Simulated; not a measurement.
## CsPbBr3, response to strain

Start from CsPbBr3 in the cubic perovskite structure (space group Pm-3m, No. 221; a = 5.7702 Å).

Strains are applied to the cell and any free atomic positions relax.

All numbers come from Kohn–Sham DFT with the LDA functional, run with PAW and 420 eV plane waves, without spin-orbit coupling.

| case | pressure | width of the top valence band | hole mass |
|---|---|---|---|
| base | 0.00 GPa | 2.37 eV | 0.11 mₑ (at R) |
| isotropic strain −3.00 % | 2.89 GPa | 3.06 eV | 0.061 mₑ (at R) |
| isotropic strain −2.40 % | 2.21 GPa | 2.91 eV | 0.070 mₑ (at R) |
| isotropic strain −1.80 % | 1.58 GPa | 2.77 eV | 0.079 mₑ (at R) |
| isotropic strain −1.20 % | 1.00 GPa | … | … |
| isotropic strain −0.60 % | 0.48 GPa | 2.50 eV | … |

Task: Some entries are withheld; estimate them.

Result: 
- isotropic strain −1.20 %, width of the top valence band: 2.63 eV
- isotropic strain −1.20 %, hole mass: 0.088 mₑ (at R)
- isotropic strain −0.60 %, hole mass: 0.097 mₑ (at R)

Spin-orbit coupling, missing from the scalar runs, can matter with Pb. The levels and masses belong to the bands next to the band gap. Masses are band curvatures over ±0.01 Å⁻¹ around the edge. Whether these cells are dynamically stable was not tested. Many cubic perovskites are stable only at high temperature; tilts and polar distortions were not tested. This is not the structure that CsPbBr3 has at room temperature and ambient pressure.
